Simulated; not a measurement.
Base system: InSb in the zinc blende structure (space group F-43m, No. 216; a = 6.635 Å). Axes: x, y, z lie along the cube axes.

Level of theory: plane-wave PAW DFT at the PBE level (unnamed code 420 eV), no SOC.

Strains are applied to the cell and any free atomic positions relax; under biaxial strain the out-of-plane vector relaxes too.

One change was made to it. Results:

```tsv
quantity	base	after
energy relative to the base (free energy F)	0 meV/atom	+12 meV/atom
pressure (mean of the normal stresses, compression positive)	0.0 GPa	1.5 GPa
volume per atom	36.51 Å³	35.21 Å³
```

Task: Which change produced these results?
A. biaxial strain −1.67 %, plane normal [111], relaxed out of plane
B. biaxial strain +0.42 %, plane normal [111], relaxed out of plane
C. biaxial strain +1.25 %, plane normal [111], relaxed out of plane
D. biaxial strain +2.08 %, plane normal [111], relaxed out of plane
E. biaxial strain −2.50 %, plane normal [111], relaxed out of plane

Result: E, biaxial strain −2.50 %, plane normal [111], relaxed out of plane. For comparison, the energy relative to the base in the other runs: biaxial strain +0.42 %, plane normal [111], relaxed out of plane gives +0.3 meV/atom; biaxial strain +2.08 %, plane normal [111], relaxed out of plane gives +7.5 meV/atom; biaxial strain −1.67 %, plane normal [111], relaxed out of plane gives +5.2 meV/atom; biaxial strain +1.25 %, plane normal [111], relaxed out of plane gives +2.8 meV/atom.

Stability against distortions was not tested. The final runs are not spin-polarised.
